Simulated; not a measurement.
## Worked sum: reaction energy

Subject: the reaction energy. Reaction: Pt (fcc) + Cl2 (gas) → PtCl2 (gas). The sign is products less reactants.

An isolated PtCl2 molecule (triplet) in a box of 11 × 11 × 16 Å.

Setting: static, neutral cells (PAW) whose structures rest at the PBE level. The program runs with its default PAW set. Other levels take these structures, unless marked own geometry. A dispersion term (D3(BJ), or D4 for r2SCAN) was computed beside these levels and is taken off wherever the name lacks it. Spin-orbit coupling is left out.

Total energies of the cells in eV, at zero smearing width. They compare only within one column; the weights balance every element.

```csv
cell,atoms,weight,PBE,r2SCAN (own geometry)
Pt (fcc),1,−1,-12523.01641,-12536.78852
PtCl2 (gas),3,+1,-14681.19577,-14703.19749
Cl2 (gas),2,−1,-2158.88836,-2167.03520
```

PBE: − (-12523.01641) + (-14681.19577) − (-2158.88836) = 0.709 eV.

r2SCAN (own geometry): − (-12536.78852) + (-14703.19749) − (-2167.03520) = 0.626 eV.

What follows from the PBE value: Per mole of the reaction as written, 0.709 eV × 96.485 = 68.4 kJ.
